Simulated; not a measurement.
**CO on the 1x1 (100) surface of monoclinic ZrO2 (cut with top plane 2 O), one in a 1x1 cell, started at the site 'hollow O-O-O'**

Host crystal: monoclinic ZrO2, with a band gap (PBE, scalar-relativistic without spin-orbit coupling).

The numbers are results of r2SCAN, at the PBE geometry (plane waves to 500 eV, PAW), not measurements.

Model: 26-atom slab, 9.4 Å thick at the start under the adsorbate (thin: gaps and levels are the slab's own), 4x4x1 mesh, Fermi-Dirac 0.01 eV, dipole correction, single point; no symmetry held, on the structure that PBE left; no spin, no spin-orbit, no U, no dispersion correction. At the end it is bonded to Zr. In PBE it is, or lies within 0.03 eV of, the lowest of the starts that converged; the order may differ at this level.

```
Quantity                                                                                                                                                           Value
--------------------------------------------------------------------------------------  --------------------------------------------------------------------------------
adsorption energy against CO(g) at the same level                                                                                                               -0.58 eV
gap of the slab on its k-mesh                                                                                                                                    3.59 eV
highest filled level below the top vacuum level                                                                                                                  6.84 eV
change of the step from the bottom to the top vacuum level, against the clean slab                                                                              -0.74 eV
height of the binding atom over the mean of the host atoms within 0.3 Å of the top one                                                                           1.162 Å
nearest host atoms of the binding atom                                                                                            Zr at 2.56 Å, O at 2.90 Å, O at 3.00 Å
caution                                                                                 the clean host was not checked against rearrangement in a larger or rattled cell
note                                                                                                     in the relaxation the adsorbate left its starting site by 1.1 Å
cost                                                                                                                                              roughly 5 core-minutes
```

A negative adsorption energy means that the adsorbate is more stable on the surface than in its reference.
